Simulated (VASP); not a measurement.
## GaP: energy against volume

GaP (zinc blende, F-43m, 20.808 Å³/atom and stress up to 0.18 GPa in the relaxed cell, cube axes along x, y and z) under an equal strain ε along all three axes. PBE in VASP (plane waves, PAW), 480 eV, 10×10×10 Γ-centred mesh, Gaussian smearing 0.05 eV; ions are relaxed, or left where forces stay under 0.02 eV/Å, within the symmetry of each cell.

Here V stands for volume and E for E less E0.

| volume (Å³/atom) | E less E0 (meV/atom) | pressure (GPa) |
|---|---|---|
| 19.584 | 21.06 | 5.54 |
| 19.886 | 11.97 | 4.06 |
| 20.190 | 5.52 | 2.67 |
| 20.498 | 1.57 | 1.38 |
| 20.808 | 0.00 | 0.18 |
| 21.122 | 0.69 | -0.94 |
| 21.439 | 3.52 | -1.98 |
| 21.759 | 8.36 | -2.94 |
| 22.082 | 15.13 | -3.83 |
| 22.738 | ? | ? |

Fit E of the 9 rows that show it with the third-order Birch-Murnaghan form, a cubic in V^(-2/3). With u = V^(-2/3) - 0.132, the rows have u = 0.005636, 0.004239, 0.002868, 0.001514, 0.000184, -0.001129, -0.002422, -0.003696, -0.004950. Least squares gives E = -0.032 + 84.7·u + 642089·u² + 1246601·u³. Residuals (row less fit): -0.004, 0.010, -0.002, -0.002, -0.005, 0.001, 0.008, -0.003, 0.000; standard error 0.007 (degrees of freedom: 5). Its minimum lies at u = -0.000066, so V0 = (0.131934)^(-3/2) = 20.87. There d²E/du² = 1284000 and d³E/du³ = 7480000, so B0 = (4/9) × 20.87^(-7/3) × 1284000 × 0.160218 = 76.2 GPa (the last factor turns the table's units into GPa).

Problem. Predict the withheld E at V = 22.738 from the fit, and compare with the calculation.

Solution. u = -0.007406, so E = -0.032 + 84.7 × (-0.007406) + 642089 × (-0.007406)² + 1246601 × (-0.007406)³ = 34.052 meV/atom. The calculation gives 33.99 meV/atom, 0.062 meV/atom below the prediction (0.2 % of the range of E in the table). The row lies outside the fitted rows, so this is an extrapolation. From the scatter of the fitted rows alone, a prediction at this place has a standard error of 0.028 meV/atom, so the miss is 2.2 times that.

Other structures, which can take over under pressure, weren't tried. The same form fitted to the pressure column gives B0' = 4.5. Rows are the converged runs of the series near zero and its far end; series whose fitted rows scatter by over a few per cent of the range, as at a crossing or softening among them, aren't shown in this form.
